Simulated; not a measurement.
Run on Li3N (P6mm, 4 atoms in the cell): relaxation of the atoms.

Method: PBE (plane waves, PAW).

The change in words: one atom moved by 0.15 angstrom; relax: default → atoms; relax.f_tol: default → 0.02 eV/Å. Reference geometry:
```xyz
4
Lattice="1.8159 -3.1452 0.0000 1.8159 3.1452 0.0000 0.0000 0.0000 3.8506" Properties=species:S:1:pos:R:3 pbc="T T T"
Li     1.8159     1.0484     0.0000
Li     1.8159    -1.0484     0.0000
Li     0.0000     0.0000     1.9253
N      0.0000     0.0000     0.0000
```

Reference input (self-consistent single point, DFT, PBE, plane waves, default PAW files): basis.ecutwfc = 30.9 Ry; kpoints.mp_grid.grid = 8 8 7; hamiltonian.xc = pbe; hamiltonian.pseudopotentials = {kind: paw} (the program's default PAW files); scf.occupations.method = fermi_dirac; scf.occupations.width = 0.0007 Ry. This run's input differs from it in these lines:

```diff
@@ -9,3 +9,3 @@
     - { symbol: Li, position: [0.666667, 0.333333, 0.000000] }
-    - { symbol: Li, position: [0.000000, 0.000000, 0.500000] }
+    - { symbol: Li, position: [0.000000, 0.000000, 0.538954] }
     - { symbol: N, position: [0.000000, 0.000000, 0.000000] }
@@ -20,2 +20,4 @@
   occupations: { method: fermi_dirac, width: 0.0007 Ry }
+relax:
+  f_tol: 0.02
 output:
```

Log, with long lists cut:

```
   [... SCF lines of the steps left out ...]
relax step   1: F+E_penalty+E_count = -999.48399696 eV  Δ(F+E_penalty+E_count) = +0.000e0 eV  max|allowed force component| = 1.422e0 eV/Å  Δτ_max = 0.0000 Å  (6 SCF iters, dr2 threshold 1.00e-5 eV, accepted)
relax step   2: F+E_penalty+E_count = -999.54262775 eV  Δ(F+E_penalty+E_count) = -5.863e-2 eV  max|allowed force component| = 9.854e-1 eV/Å  Δτ_max = 0.0780 Å  (6 SCF iters, dr2 threshold 1.00e-4 eV, accepted)
relax step   3: F+E_penalty+E_count = -999.57998415 eV  Δ(F+E_penalty+E_count) = -3.736e-2 eV  max|allowed force component| = 3.834e-1 eV/Å  Δτ_max = 0.0369 Å  (6 SCF iters, dr2 threshold 6.07e-5 eV, accepted)
relax step   4: F+E_penalty+E_count = -999.58676428 eV  Δ(F+E_penalty+E_count) = -6.780e-3 eV  max|allowed force component| = 2.949e-3 eV/Å  Δτ_max = 0.0255 Å  (6 SCF iters, dr2 threshold 2.22e-5 eV, accepted)
relax step   5: F+E_penalty+E_count = -999.58676428 eV  Δ(F+E_penalty+E_count) = +4.320e-12 eV  max|allowed force component| = 2.953e-3 eV/Å  Δτ_max = 0.0000 Å  (6 SCF iters, accepted)
the relaxation is at rest under the 12 symmetry operations that the run kept from its start: a minimum is not shown …
Free energy (F): -999.586764 eV
Internal energy: -999.586764 eV  (E = F + TS)
E sigma→0 (E₀):  -999.586764 eV
Fermi energy:    2.973078 eV
--- Forces (eV/Å), atoms counted from 1 ---
  atom   1  Li    -0.00000000    -0.00000000    -0.00071863
  atom   2  Li     0.00000000     0.00000000    -0.00071863
  atom   3  Li     0.00000000     0.00000000    -0.00151590
  atom   4  N     -0.00000000     0.00000000     0.00295273
--- Stress (GPa, compression-positive) ---
        0.134716       0.000000      -0.000000
        0.000000       0.134716       0.000000
   [... lines left out ...]
  atoms:
    - { symbol: Li, position: [0.3333333333333333, 0.6666666666666665, 0.009759645970136512] }
    - { symbol: Li, position: [0.6666666666666665, 0.3333333333333333, 0.00975964597013651] }
    - { symbol: Li, position: [5.729370335724244e-19, 5.729370335724241e-19, 0.509750841088875] }
    - { symbol: N, position: [-1.8998787195162994e-19, -1.899878719516298e-19, 0.009683866970852] }
```

The run converged.  The full log also holds: “iter 4 did not close the SCF: its close was put off for the readings that it lacked (scf_convergence_deferred on its scf_iter line)”. The full log also holds: “iter 4 did not close the SCF: its close was put off for the readings that it lacked (scf_convergence_deferred on its scf_iter line)”.

Summary of the result:
- Free energy E − TS (on the zero of these files): -999.5868 eV
- Top of the valence band (on the code's own zero): 2.42 eV
- Gap on the k-point mesh: 1.09 eV
- Pressure: 0.27 GPa
- Largest force (vector length): 0.003 eV/Å
- Relaxation steps: 5

The starting cell has typed, rounded lattice constants, without a prior relaxation at this level. Its lattice was rescaled by up to half a per cent. For this run, on top of that: one atom moved by 0.15 angstrom. The relaxation keeps the symmetry of its start, so its end need not be a minimum. The program's pressure includes its estimate of the finite-basis (Pulay) stress.

Keys are those of the program.
